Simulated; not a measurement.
# A direct hop of interstitial Zn in zinc-blende ZnTe, charge state +2

Defect: interstitial Zn in zinc-blende ZnTe, charge state +2. These are PBE, PAW (plane waves to 420 eV) values and carry that method's errors.

Cell of 64 host sites held at the relaxed PBE lattice; one k-point at (0.250, 0.250, 0.250); Fermi-Dirac width 0.01 eV, spin-restricted; finite-size errors left in. Static, classical nuclei. Spin-orbit coupling is left out. The charge state is imposed; whether it is stable for some Fermi level was not computed. Sites that were not tried may lie lower.

Barriers: single points on a 2×2×2 k-point mesh shifted by half a step at the bands' geometries.

| Route | Start site over the lowest site run (eV) | Hop (Å) | Forward barrier (eV) | Backward barrier (eV) | Neighbours at the start | Neighbours at the saddle | Saddle order | Forward, on the band's own sampling (eV) |
|---|---|---|---|---|---|---|---|---|
| one Zn atom jumps by itself | 0.00 | 4.35 | 0.39 | 0.39 | 4 Te at 2.71; 3 Zn at 3.17, 3 Zn at 3.20 Å | Te at 2.98, 2 Te at 3.00, 2 Te at 3.16, Te at 3.19; 2 Zn at 2.78, Zn at 2.79, Zn at 2.92 Å | not checked, on a symmetry element | 0.39 |

The path comes from a CI-NEB run. Only this route is given; other routes may have lower barriers. A band can be held on a symmetry element, so unchecked saddle points there may be too high.

The whole set of runs took about 5 core-hours (a rough figure).
